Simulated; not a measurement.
Base system: SnTe in the rock salt structure (space group Fm-3m, No. 225).

```
CELL_PARAMETERS angstrom
      0.00000     3.20463     3.20463
      3.20463     0.00000     3.20463
      3.20463     3.20463     0.00000
ATOMIC_POSITIONS crystal
  Te 0.00000 0.00000 0.00000
  Sn 0.50000 0.50000 0.50000
```

Cartesian axes are those of the cell as printed.

Method: PBE, scalar-relativistic without spin-orbit coupling, earlier PAW set.

One thing is altered: the cell is stretched by 3.70 % along y with no lateral relaxation; the atoms relax in the strained cell.

Problem. Predict the stress tensor and what it implies for the stiffness.

Solution. Stress of the strained cell less that of the base (GPa, compression positive):
```
  -0.14    0.00    0.00
   0.00   -3.35    0.00
   0.00    0.00   -0.14
```

Then −Δσ_ii/ε with ε = 0.0370 gives secant stiffness values (nonlinear terms included at this strain): C22 ≈ 90 GPa.

As a check, the harmonic strain energy −½ V₀ Δσ:ε is 13 meV/atom; the computed energy rise is 14 meV/atom.

Whether these cells are dynamically stable was not tested.
